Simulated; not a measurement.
Consider ZnS in the zinc blende structure (space group F-43m, No. 216; a = 5.357 Å). Axes: x, y, z lie along the cube axes.

Calculations: DFT with PBEsol, PAW potentials and a 420 eV plane-wave cutoff, no spin-orbit coupling.

For the base:

| Property | Result |
|---|---|
| Valley order | Γ 2.09 eV; X along ⟨100⟩ 3.17 eV; L along ⟨111⟩ 3.24 eV |

Now apply this change: a pure shear with ε_xy = ε_yx = 0.0086, atoms relaxed at fixed cell.

Q: What does the calculation give for the stress after the change?

A: The stress (xx, yy, zz, yz, xz, xy; compression positive) amounts to (0.00, 0.00, -0.01, 0.00, 0.00, -0.83) GPa.

Q: What happens to the valley order?

A: The valley order (the lowest conduction-band minima on the path, energy above the VBM, named in the base's zone) goes from Γ 2.09 eV; X along ⟨100⟩ 3.17 eV; L along ⟨111⟩ 3.24 eV to Γ 2.03 eV; X along [001] 3.10 eV; L along [1-11] 3.12 eV; X along [010] 3.12 eV.

The levels and masses belong to the bands next to the band gap. The cells carry an imposed strain or load. No phonon test of stability was made.
